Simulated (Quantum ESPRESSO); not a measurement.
# How far to go with shifted k-point meshes: AlN (R3m, 2 atoms in the cell)

```xyz
2
Lattice="0.0000 2.2010 2.2010 2.2010 0.0000 2.2010 2.2010 2.2010 0.0000" Properties=species:S:1:pos:R:3 pbc="T T T"
Al     0.0289     0.0289     0.0289
N      1.1005     1.1005     1.1005
```

Method: PBEsol, PseudoDojo standard norm-conserving (PBESOL) pseudopotentials (plane waves; Quantum ESPRESSO).

Base settings: ecutwfc = 85 Ry; occupations = smearing; smearing = fd; degauss = 0.0036749 Ry; potentials = {Al: Al.upf, N: N.upf}; K_POINTS = automatic 10 10 10 0 0 0; conv_thr = 1e-09 Ry; mixing_beta = 0.7.

Shifted meshes do not hold Γ, so a gap read on them misses any band edge there.

Only quantities that move along the ladder and can be compared are tabulated.

The count of work is k-points × plane waves × bands × iterations; it is no time. Core times come from one kind of shared machine, to one figure; runs under 30 s give none.

The starting cell has typed, rounded lattice constants, without a prior relaxation at this level. Its lattice was rescaled by up to half a per cent. One atom was moved a little off its site on purpose. In the base run, with a pressure of about -3 GPa the cell is away from its equilibrium volume at this level.

```csv
K_POINTS,free energy less the last step's (meV/atom),pressure (GPa),gap on the mesh (eV),count of work / last,core time / last (rough)
automatic 2 2 2 1 1 1,22.61,-2.81,5.845,0.00071,–
automatic 3 3 3 1 1 1,0.74,-3.01,4.572,0.0019,–
automatic 4 4 4 1 1 1,0.03,-3.02,4.007,0.0039,–
automatic 5 5 5 1 1 1,0.00,-3.02,3.712,0.0082,–
automatic 6 6 6 1 1 1,0.00,-3.02,3.539,0.012,–
automatic 7 7 7 1 1 1,0.00,-3.02,3.429,0.019,–
automatic 8 8 8 1 1 1,0.00,-3.02,3.356,0.026,–
automatic 9 9 9 1 1 1,0.00,-3.02,3.305,0.037,0.04
automatic 10 10 10 1 1 1,0.00,-3.02,3.268,0.050,0.06
automatic 11 11 11 1 1 1,0.00,-3.02,3.240,0.066,0.07
automatic 12 12 12 1 1 1,0.00,-3.02,3.218,0.084,0.1
automatic 14 14 14 1 1 1,0.00,-3.02,3.188,0.13,0.1
automatic 15 15 15 1 1 1,0.00,-3.02,3.178,0.16,0.2
automatic 17 17 17 1 1 1,0.00,-3.02,3.161,0.23,0.2
automatic 18 18 18 1 1 1,0.00,-3.02,3.155,0.30,0.4
automatic 20 20 20 1 1 1,0.00,-3.02,3.145,0.37,0.4
automatic 23 23 23 1 1 1,0.00,-3.02,3.135,0.56,0.6
automatic 28 28 28 1 1 1,0.00,-3.02,3.125,1.0,1
```

Coarsest K_POINTS that holds the pressure within 0.05 GPa of the last step, with all finer ones: automatic 3 3 3 1 1 1, at 0.0019 of the last step's count of work; the step before is off by 0.22 GPa.

Coarsest K_POINTS that holds the free energy within 0.5 meV/atom of the last step, with all finer ones: automatic 4 4 4 1 1 1, at 0.0039 of the last step's count of work; the step before is off by 0.74 meV/atom.
